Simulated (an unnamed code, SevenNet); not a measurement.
For 1T (CdI2-type) MgCl2, the machine-learned potential SevenNet-l3i5 (trained on PBE and PBE+U data) gives:

```
Property                          Value
------------------------------  -------
equilibrium lattice constant a  3.680 Å
lattice parameter c             6.695 Å
```

What does PBE-D3(BJ) (PAW; the unnamed code) give for the same quantities?


- lattice constant a: 3.623 Å (falls by 1.5 %)
- lattice parameter c: 5.860 Å (falls by 12 %)

Changes are worked out from the printed values.

Unless a cell is named, each level is at its own relaxed cell (SevenNet-l3i5 26.17, PBE-D3(BJ) 22.20 Å³/atom).

The unnamed code's density-functional and Hartree–Fock values are scalar-relativistic unless marked +SOC, with PAW data made under PBE.
